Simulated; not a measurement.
Consider a periodic stack without vacuum, rock-salt ZrN (0 0 1) on zinc-blende GaSb (0 0 1) (film strained to the substrate, started from cuts of the bulks and a machine-learned relaxation; slabs Ga6Sb5 and N8Zr8, which can lie off the formulas): substrate slab Ga6Sb5, film N8Zr8, surface cells [[1, 0], [1, 1]] and [[0, -1], [2, 1]], film strained by -4.4 and -4.4 %, outermost planes Ga/Ga and NZr/NZr as cut, which need not be the usual terminations and can put a slab off its formula. Its start:

```xyz
27
Lattice="4.3930 0.0000 -0.2564 0.0000 4.3930 0.1939 -0.4931 2.2898 26.1979" Properties=species:S:1:pos:R:3 pbc="T T T"
Ga     3.2928     5.1573     3.9695
Ga     1.0476     1.5128     1.5507
Ga     3.7592     4.5228    10.0781
Ga     1.3607     2.5180     7.0421
Ga     2.2969     4.5070    15.5850
Ga     1.6842     2.2408    13.1478
Sb     3.2733     3.0907     2.1569
Sb     3.6438     2.3991     8.4601
Sb     1.1916     4.8047     5.6038
Sb     3.9912     2.3108    14.6735
Sb     1.6492     4.4974    11.7142
N      2.5703     2.2632    20.1927
N      0.3677     4.4606    20.4078
N      0.2799     2.3524    18.2097
N      2.4581     4.5457    18.1247
N      2.7766     2.0564    24.9113
N      0.5747     4.2325    25.1659
N      0.4847     2.1440    22.9333
N      2.6791     4.3432    22.8755
Zr     0.3746     2.2600    20.4236
Zr     2.5703     4.4532    20.3784
Zr     2.4508     2.3568    17.7470
Zr     0.2473     4.5638    17.9735
Zr     0.5983     2.0179    25.3363
Zr     2.7884     4.2294    25.3398
Zr     2.6765     2.1512    22.6858
Zr     0.4781     4.3452    22.9138
```

The start was prepared with a machine-learned potential, and the result is one local minimum, with the in-plane cell held and forces under 0.04 eV/Å; the film can end far from its bulk form.

All values below come from PBE (plane waves to 420 eV, PAW). Spin–orbit coupling is left out; the runs are not spin-polarised. Its k-point mesh 7×7×1, Fermi–Dirac width 0.05 eV.

Problem. Predict the relaxed interface.

Solution. 
- interface area: 19.3 Å²
- period: 26.12 Å
- heights between the nearest atoms of the two slabs at the two interfaces: 2.57 and 2.59 Å
- Ga–Zr contacts across the interfaces within 1.22 times the sum of covalent radii: 6, mean 3.35 Å
- Sb–Zr contacts across the interfaces within 1.22 times the sum of covalent radii: 2, mean 3.24 Å
